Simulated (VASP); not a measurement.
**CsI: transverse stress against strain**

CsI (CsCl type, Pm-3m, 46.064 Å³/atom and stress up to 0.03 GPa in the relaxed cell, cube axes along x, y and z) under an equal strain ε along x and y, with z held. PBEsol in VASP (plane waves, PAW), 480 eV, 8×8×8 Γ-centred mesh, Gaussian smearing 0.05 eV; ions are relaxed, or left where forces stay under 0.02 eV/Å, within the symmetry of each cell. Stress is positive for a compressed cell.

Here s stands for strain and y for stress zz.

| strain (%) | stress zz (GPa) |
|---|---|
| -3.00 | ? |
| -1.50 | 0.20 |
| -1.00 | 0.12 |
| -0.50 | 0.04 |
| 0.00 | -0.03 |
| 0.50 | -0.09 |
| 1.00 | -0.15 |
| 1.50 | -0.20 |

The 7 complete rows are fitted with a straight line, y against s. Means: s 0, y -0.016. About the means, the sum of products is -0.93500 and the sum of squares of s is 7.0000; the slope is their ratio. Least squares gives y = -0.016 - 0.1336·s. Residuals (row less fit): 0.016, 0.002, -0.011, -0.014, -0.007, 0.000, 0.016; standard error 0.013 (degrees of freedom: 5). The slope gives the elastic constant 2C12 = 13.4 ± 0.5 GPa (± standard error of the fit, which holds the terms cut off).

Q: What does the fit predict for y at s = -3.00, and how far is the calculated value from it?

A: y = -0.016 - 0.1336 × (-3.0) = 0.385 GPa. The calculation gives 0.49 GPa, 0.105 GPa above the prediction (15.2 % of the range of y in the table). The row lies outside the fitted rows, so this is an extrapolation. From the scatter of the fitted rows alone, a prediction at this place has a standard error of 0.021 GPa, so the miss is 5.0 times that.

A polynomial of degree 2 through the 12 other runs of the series gives 0.48 there, so most of the miss is curvature that the fit leaves out. Spin-orbit coupling is left out, which can shift these values for the heavy elements here. Rows are the converged runs of the series near zero and its far end, less any whose ions stayed unrelaxed beside relaxed ones; series whose fitted rows scatter by over a few per cent of the range, as at a crossing or softening among them, aren't shown in this form. Most that stay on the fit to the last digits aren't either.
